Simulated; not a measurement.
# What Fe → Mn does to FeSi

The reference is FeSi (space group P2_13, No. 198; a = 4.4331 Å; run as a ferromagnet, whereas real FeSi is a narrow-gap semiconductor without magnetic order).

It is then changed as follows: full substitution Fe → Mn, then cell and atoms are relaxed.

Calculations: unnamed code, r2SCAN, PAW, cutoff 500 eV, no spin-orbit coupling, earlier PAW set. Settings: 10×10×10 k-points, 0.05 eV Fermi–Dirac smearing, for the changed cell.

The volume per atom increases by 0.96 Å³, from 10.89 Å³ to 11.85 Å³ and the density falls by 0.584 g/cm³ (6.40 g/cm³ → 5.81 g/cm³). The lattice parameter a grows by 12.7 pm to 456.0 pm and the space group is still P2_13 (No. 198). The shortest interatomic distance grows by 6.2 pm, from 225.9 pm to 232.1 pm and the band gap stays zero. The magnetic state stays ferromagnetic and the largest site moment increases by 0.99 μB (1.20 μB → 2.19 μB).

Cost of the whole job for the changed cell (relaxation, final SCF and bands): about 30 core-minutes (a rough figure).

Both cells were started ferromagnetic, and no non-magnetic or other magnetic state was compared. The moment and zero gap of FeSi therefore belong to this calculated state, not to the real material. Real MnSi is a weak helical magnet with a much smaller ordered moment than the one found here. Stability against distortions was not tested.
